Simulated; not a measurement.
Base system: Cs in the bcc (W type) structure (space group Im-3m, No. 229).

```xyz
1
Lattice="-3.0053 3.0053 3.0053 3.0053 -3.0053 3.0053 3.0053 3.0053 -3.0053" Properties=species:S:1:pos:R:3 pbc="T T T"
Cs     0.0000     0.0000     0.0000
```

The other end (x = 1) is La in the bcc (W type) structure (space group Im-3m, No. 229; a model cell, its experimental status unchecked): 34.71 Å³/atom, gap zero; this end may not be an ambient phase.

The values are results of DFT with PBEsol, PAW potentials and a 420 eV plane-wave cutoff, without spin-orbit coupling, not measurements.

Before the change:

```
Item                 Value
---------------  ---------
Volume per atom  108.57 Å³
```

Modification: La replaces 50.0 % of the Cs, ordered in a cell of 4 atoms (starting symmetry P2_1/m) and fully relaxed.

Starting cell:

```
CELL_PARAMETERS angstrom
     -2.61637     2.61637     2.61637
      5.23274     5.23274     0.00000
     -2.61637     2.61637    -7.84911
ATOMIC_POSITIONS crystal
  La 0.00000 0.00000 0.00000
  Cs 0.50000 0.00000 0.50000
  La 0.25000 0.50000 0.75000
  Cs 0.75000 0.50000 0.25000
```

Task: How does this affect the mixing energy?

Result: The mixing energy is +0.30 eV/atom (to 0.01 eV only: unlike meshes or grids) (against an end that may be hypothetical).

Task: What does the calculation give for the volume per atom after the change?

Result: The volume per atom decreases by 51.97 Å³ (108.57 Å³ → 56.60 Å³).

Each cell is one ordered arrangement of few atoms, which overstates ordering effects compared with a random alloy. No phonon test of stability was made. The final runs are not spin-polarised. Under x(La) = 0.5, 4 atoms, P2_1/m the cell changed shape so far that it is another structure. This is not the structure that La has at room temperature and ambient pressure.
